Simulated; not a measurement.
# Ir under a change: uniaxial strain ε_zz = +0.50 %

Consider Ir in the fcc (Cu type) structure (space group Fm-3m, No. 225; a = 3.8716 Å; relaxed with 0.1 eV smearing). Axes: x, y, z lie along the cube axes.

Perturbation: uniaxial strain ε_zz = +0.50 %, all other strain components held at zero; the atoms relax in the strained cell.

Calculations: Kohn–Sham DFT with the PBE functional, run with PAW and 420 eV plane waves, no spin-orbit coupling. Γ-centred 29×29×29 mesh, Fermi–Dirac width 0.1 eV.

The space group goes from Fm-3m (No. 225) to I4/mmm (No. 139) and the shortest interatomic distance is still 5.173 bohr. The energy increases by 0.7 meV/atom and the band gap remains zero. The stress (xx, yy, zz, yz, xz, xy; compression positive) comes out as (-1.1, -1.1, -2.9, 0.0, 0.0, 0.0) GPa.

Final structure:

```
Ir
1.0
    0.00000     1.93579     1.94546
    1.93579     0.00000     1.94546
    1.93579     1.93579     0.00000
Ir
1
Direct
  0.00000   0.00000   0.00000
```

Stability against distortions was not tested. All final runs are without spin polarisation.
